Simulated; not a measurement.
The reference is PtS$_{2}$ in the CdI2 type structure (space group P-3m1, No. 164; a = 3.560 Å, c = 4.384 Å; layered).

Computed with DFT with PBEsol-D3(BJ), PAW potentials and a 420 eV plane-wave cutoff, no spin-orbit coupling. This level pulls the layers much too close together: c comes out far shorter than measured, and the crystal has no gap, where real PtS$_{2}$ is a semiconductor. The results below are the response of this collapsed structure.

One change was made to it. Results:

The c/a ratio decreases by 0.007, from 1.232 to 1.225; the density rises by 0.08 g/cm³, from 8.95 g/cm³ to 9.03 g/cm³.

Q: Name the change that was made.
A) pressure 10 GPa
B) pressure 7.5 GPa
C) pressure −2 GPa
D) pressure 0.7 GPa
E) pressure 1.5 GPa

A: D, pressure 0.7 GPa. For comparison, the density in the other runs: pressure 7.5 GPa gives 9.61 g/cm³; pressure 1.5 GPa gives 9.11 g/cm³; pressure 10 GPa gives 9.78 g/cm³; pressure −2 GPa gives 8.67 g/cm³.

Load acts through the strain it causes; cell and atoms are relaxed under it. No phonon test of stability was made. Competing high-pressure phases were not computed. All final runs are without spin polarisation.
